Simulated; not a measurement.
CH3 on the 1x1 (110) surface of 3C silicon carbide (cut with top plane C + Si), one in a 2x2 cell, energies for each (54.3 Å²). Energies are against CH4(g) − ½ H2(g), without zero-point or thermal terms; each row is named by its start.

Host crystal: 3C silicon carbide, with a band gap (PBE, scalar-relativistic without spin-orbit coupling).

Computed with PBE (plane waves to 420 eV, PAW).

Set-up: 52 atoms, 7.7 Å thick at the start under the adsorbate (thin: gaps and levels are the slab's own); mesh 3x3x1; 0.01 eV smearing; dipole correction on; 24 atoms held, the rest relaxed; each run with such symmetry as its start has; spin-polarised, no spin-orbit, no U, no dispersion correction.

A negative adsorption energy means that the adsorbate is more stable on the surface than in its reference. Starts that drift may end in the same place. Heights count from the host atoms within 0.3 Å of the top one. Moments of ungapped slabs depend on the mesh.

```json
[
 {"starting site": "top C", "E_ads (eV)": "-0.31", "height (Å)": "1.33", "nearest host atom (Å)": "C 1.54", "bonded to": "C", "change of the vacuum step (eV)": "-1.17", "lateral drift (Å)": "0.8", "moment (μB)": "0.1"},
 {"starting site": "top Si", "E_ads (eV)": "0.06", "height (Å)": "1.80", "nearest host atom (Å)": "Si 1.87", "bonded to": "Si", "change of the vacuum step (eV)": "-0.38", "lateral drift (Å)": "1.0", "moment (μB)": "1.0"},
 {"starting site": "over Si at depth 1.5 Å", "E_ads (eV)": "-0.31", "height (Å)": "1.33", "nearest host atom (Å)": "C 1.54", "bonded to": "C", "change of the vacuum step (eV)": "-1.17", "lateral drift (Å)": "0.3", "moment (μB)": "0.0"},
 {"starting site": "over C at depth 1.5 Å", "E_ads (eV)": "0.06", "height (Å)": "1.80", "nearest host atom (Å)": "Si 1.87", "bonded to": "Si", "change of the vacuum step (eV)": "-0.38", "lateral drift (Å)": "0.3", "moment (μB)": "1.0"},
 {"starting site": "hollow beside Si", "E_ads (eV)": "0.07", "height (Å)": "1.80", "nearest host atom (Å)": "Si 1.87", "bonded to": "Si", "change of the vacuum step (eV)": "-0.38", "lateral drift (Å)": "1.9", "moment (μB)": "1.0"},
 {"starting site": "hollow C-C-Si-Si", "E_ads (eV)": "0.06", "height (Å)": "1.80", "nearest host atom (Å)": "Si 1.87", "bonded to": "Si", "change of the vacuum step (eV)": "-0.38", "lateral drift (Å)": "1.1", "moment (μB)": "1.0"},
 {"starting site": "bridge C-Si (span 3.9 Å)", "E_ads (eV)": "0.07", "height (Å)": "1.80", "nearest host atom (Å)": "Si 1.87", "bonded to": "Si", "change of the vacuum step (eV)": "-0.39", "lateral drift (Å)": "1.1", "moment (μB)": "1.0"}
]
```
